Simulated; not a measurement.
Consider CdTe in the rock salt structure (space group Fm-3m, No. 225; a = 6.125 Å).

(Cell as relaxed with PBE.)

Levels (PAW): PBE (420 eV, no spin-orbit coupling); PBEsol (420 eV, no spin-orbit coupling).

Each level relaxes its own structure.

| base | PBE | PBEsol |
|---|---|---|
| volume per atom | 28.73 Å³ | 26.99 Å³ |
| lattice parameter a | 6.125 Å | 5.999 Å |
| band gap | zero | zero |

Now apply this change: full substitution Te → O, then cell and atoms are relaxed.

| quantity | PBE | PBEsol |
|---|---|---|
| band gap | zero | zero |
| volume per atom | 13.55 Å³ | 12.90 Å³ |

PBE's volume per atom lies 0.65 Å³ above PBEsol's (5.0 %); the two agree on the band gap. Neither level is exact; PBEsol is the comparison here, not a measurement.

No phonon test of stability was made. All final runs are without spin polarisation. This is not the structure that CdTe has at room temperature and ambient pressure. The zero or small gap of CdO can change with the level of theory.
